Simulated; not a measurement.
We look at the formation energy of InSb (zinc blende, F-43m) from the elements. Reaction: Sb (R-3m) + In (I4/mmm) → InSb (zinc blende). Negative: the products are lower in energy. The value is per atom of the solid.

InSb (zinc blende, F-43m), 2 atoms in the cell, k-point mesh 10×10×10 on the run's own vectors.
```
InSb
1.0
    0.00000     3.27349     3.27349
    3.27349     0.00000     3.27349
    3.27349     3.27349     0.00000
In Sb
1 1
Cartesian
  0.00000   0.00000   0.00000
  1.63674   1.63674   1.63674
```

Sb (R-3m), 2 atoms in the cell, k-point mesh 10×10×10 on the run's own vectors. Conventional cell: a = b = 4.3241 Å, c = 11.0498 Å, α = β = 90.00°, γ = 120.00°.

In (I4/mmm), 1 atom in the cell, k-point mesh 24×24×24 on the run's own vectors. Conventional cell: a = 3.374 Å, b = 3.374 Å, c = 4.582 Å, α = 90.00°, β = 90.00°, γ = 90.00°.

All numbers come from an electronic-structure code, plane waves with PAW, the program's default PAW set, cutoff 420 eV, 500 eV for r2SCAN. The structures are at rest with PBE+D3(BJ); other levels are single points on them, but for the rows marked own geometry. HSE06 runs on coarser k-point meshes, mended by the PBE difference between the two meshes. Some cells are metallic or hold partly filled levels, where a hybrid on a coarse mesh is less sure. Neutral cells; Fermi-Dirac smearing of at most 0.10 eV in the solids, energies taken to zero width. The lattices are those relaxed with PBE+D3(BJ), so at other levels the solids can be strained, which adds to the spread. A dispersion term (D3(BJ), or D4 for r2SCAN) was computed beside these levels and is taken off wherever the name lacks it. No zero-point or thermal terms. The runs are scalar-relativistic, without spin-orbit coupling.

**Question.** Estimate the value that r2SCAN+D4 returns for this input.

**Answer.** -0.23 eV/atom, for Sb (R-3m) + In (I4/mmm) → InSb (zinc blende).

**Question.** How does the value move with the functional?

**Answer.** 
| Functional | value (eV/atom) | less r2SCAN+D4 |
|---|---|---|
| PBE+D3(BJ) | -0.04 | 0.19 |
| HSE06 | -0.23 | 0.00 |
| HSE06+D3(BJ) | -0.12 | 0.11 |
| r2SCAN+D4 (own geometry) | -0.23 | 0.00 |

The levels span 0.19 eV/atom, from r2SCAN+D4 (-0.23) to PBE+D3(BJ) (-0.04).
